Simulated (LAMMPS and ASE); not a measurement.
Interatomic potentials scored against PBE on 5 thermal frames of solid Sn, 48 atoms, from DFT MD at 300 K and 0 GPa (started from beta-Sn; by its diffusion the run was solid, but in these frames the atoms have left the beta-Sn sites for a nearly simple hexagonal arrangement).

Reference: DFT, PBE, plane waves, the unnamed code's default PAW set, run with the unnamed code at one k-point, whose own sampling error enters the misses (most for metals); rms force 0.25 eV/Å, static pressure -0.4 GPa, which carries the basis error of a finite cutoff. Potentials ran in LAMMPS and ASE. The MPtrj networks were trained on PBE and PBE+U, and their training set holds relaxations of crystals, many of these compositions among them. Potentials trained on another functional, or fitted to measurement, also carry the gap between that and the reference.

- CHGNet r2SCAN: CHGNet transfer-learned on r2SCAN data
- SevenNet-0: SevenNet-0, trained on MPtrj
- CHGNet 0.3.0: CHGNet 0.3.0, trained on MPtrj (PBE and PBE+U)
- fitted Lennard-Jones: Lennard-Jones 12-6 pair potential, with sigma and epsilon fitted to these very forces
- SevenNet-l3i5: SevenNet-l3i5, trained on MPtrj

| potential | force RMSE (eV/Å) | RMSE over rms force | force correlation | relative energy RMSE (meV/atom) | static pressure miss (GPa) |
|---|---|---|---|---|---|
| SevenNet-l3i5 | 0.085 | 0.33 | 0.96 | 0.75 | +0.2 |
| SevenNet-0 | 0.096 | 0.38 | 0.96 | 0.86 | +0.4 |
| fitted Lennard-Jones | 0.11 | 0.42 | 0.91 | 3.0 | +2.1 |
| CHGNet 0.3.0 | 0.18 | 0.72 | 0.86 | 1.4 | +1.4 |
| CHGNet r2SCAN | 0.29 | 1.14 | -0.42 | 2.2 | +0.0 |
